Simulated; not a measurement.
Base system: BaTiO3 (space group R3m, No. 160; a = 5.635 Å, c = 6.926 Å (hexagonal axes)).

One thing is altered: a hydrostatic pressure of 1.5 GPa.

Levels (PAW, earlier PAW set): PBEsol (420 eV, no spin-orbit coupling); PBEsol+SOC (420 eV, with spin-orbit coupling).

The geometry is relaxed with PBEsol.

| Item | Value |
|---|---|
| PBEsol hole mass | 2.2 mₑ along k, 1.2 mₑ across (at T) |
| PBEsol band gap | 2.24 eV |

With PBEsol+SOC at the same geometry, the hole mass goes from 2.2 mₑ along k, 1.2 mₑ across (at T) to 1.9 mₑ along c, 1.2 mₑ across (at H₀, which here is practically the same point as T up to a reciprocal lattice vector, so the band edge hardly moves); the band gap decreases by 0.01 eV to 2.23 eV; the electron mass amounts to 0.73 mₑ along c, 0.99 mₑ across (at Γ).

Single points use the geometry relaxed with PBEsol. Differences between runs with and without spin-orbit coupling are approximate. Load acts through the strain it causes; cell and atoms are relaxed under it. Effective masses come from finite differences of ±0.01 Å⁻¹. Along k means along the line from Γ to T, which is the c axis. Stability against distortions was not tested. The runs without spin-orbit coupling are not spin-polarised. This is not the structure that BaTiO3 has at room temperature and ambient pressure.
